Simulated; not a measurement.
Consider the following.

```xyz
2
Lattice="4.0178 0.0000 0.0000 0.0000 4.0178 0.0000 2.0089 -2.0089 3.1225" Properties=species:S:1:pos:R:3 pbc="T T T"
P      2.0089     0.0000     1.5613
In     0.0000     0.0000     0.0000
```

No spin polarisation.

Calculations: unnamed code, PBE, PAW, cutoff 420 eV, no spin-orbit coupling, earlier PAW set. Γ-centred 10×10×10 mesh, Fermi–Dirac width 0.05 eV.

Question: Predict the gap character, valence-band top at Γ, in-plane stress and band gap.

Answer: Gap character: direct at Γ
Valence-band top at Γ (three highest levels, from the VBM): 0.00, 0.00, -0.52 eV
Mean in-plane stress (compression positive): +4.5 GPa
Band gap: 0.48 eV

The cells carry an imposed strain or load. Stability against distortions was not tested. The cell was made from InP in the zinc blende structure (space group F-43m, No. 216) by this change: biaxial strain −4.66 %, plane normal [001], relaxed out of plane.
